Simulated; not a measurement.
Start of a relaxation of (GaP)10/(InP)5 zinc blende (111) superlattice on InP:

```
CELL_PARAMETERS angstrom
      4.21436     0.00000     0.00000
     -2.10718     3.64974     0.00000
      0.00000     0.00000    47.19838
ATOMIC_POSITIONS crystal
  Ga 0.00000 0.00000 0.00000
  P  0.00000 0.00000 0.04766
  Ga 0.33333 0.66667 0.06355
  P  0.33333 0.66667 0.11121
  Ga 0.66667 0.33333 0.12709
  P  0.66667 0.33333 0.17476
  Ga 0.00000 0.00000 0.19064
  P  0.00000 0.00000 0.23830
  Ga 0.33333 0.66667 0.25419
  P  0.33333 0.66667 0.30185
  Ga 0.66667 0.33333 0.31774
  P  0.66667 0.33333 0.36540
  Ga 0.00000 0.00000 0.38128
  P  0.00000 0.00000 0.42894
  Ga 0.33333 0.66667 0.44483
  P  0.33333 0.66667 0.49249
  Ga 0.66667 0.33333 0.50838
  P  0.66667 0.33333 0.55604
  Ga 0.00000 0.00000 0.57193
  P  0.00000 0.00000 0.61959
  In 0.33333 0.66667 0.63781
  P  0.33333 0.66667 0.69249
  In 0.66667 0.33333 0.71072
  P  0.66667 0.33333 0.76540
  In 0.00000 0.00000 0.78362
  P  0.00000 0.00000 0.83830
  In 0.33333 0.66667 0.85653
  P  0.33333 0.66667 0.91121
  In 0.66667 0.33333 0.92943
  P  0.66667 0.33333 0.98411
```

These are PBE (plane waves to 420 eV, PAW) values and carry that method's errors. Scalar-relativistic, without spin–orbit coupling. Its k-point mesh 9×9×1, Fermi–Dirac width 0.01 eV.

Held fixed: cell quantities a, b, angles; free forces relaxed under 0.02 eV/Å.

### Question
What does it relax into, and how much energy is released?

### Answer
The energy falls by 0.772 eV, and the end has space group P3m1, which the start had and the run cannot lower.

```
CELL_PARAMETERS angstrom
      4.21436     0.00000     0.00000
     -2.10718     3.64974     0.00000
      0.00000     0.00000    48.08047
ATOMIC_POSITIONS crystal
  Ga 0.00000 0.00000 0.99582
  P  0.00000 0.00000 0.04549
  Ga 0.33333 0.66667 0.06001
  P  0.33333 0.66667 0.10969
  Ga 0.66667 0.33333 0.12422
  P  0.66667 0.33333 0.17390
  Ga 0.00000 0.00000 0.18844
  P  0.00000 0.00000 0.23812
  Ga 0.33333 0.66667 0.25266
  P  0.33333 0.66667 0.30235
  Ga 0.66667 0.33333 0.31689
  P  0.66667 0.33333 0.36658
  Ga 0.00000 0.00000 0.38113
  P  0.00000 0.00000 0.43081
  Ga 0.33333 0.66667 0.44536
  P  0.33333 0.66667 0.49505
  Ga 0.66667 0.33333 0.50962
  P  0.66667 0.33333 0.55931
  Ga 0.00000 0.00000 0.57384
  P  0.00000 0.00000 0.62340
  In 0.33333 0.66667 0.64137
  P  0.33333 0.66667 0.69487
  In 0.66667 0.33333 0.71295
  P  0.66667 0.33333 0.76644
  In 0.00000 0.00000 0.78453
  P  0.00000 0.00000 0.83803
  In 0.33333 0.66667 0.85609
  P  0.33333 0.66667 0.90956
  In 0.66667 0.33333 0.92764
  P  0.66667 0.33333 0.98133
```
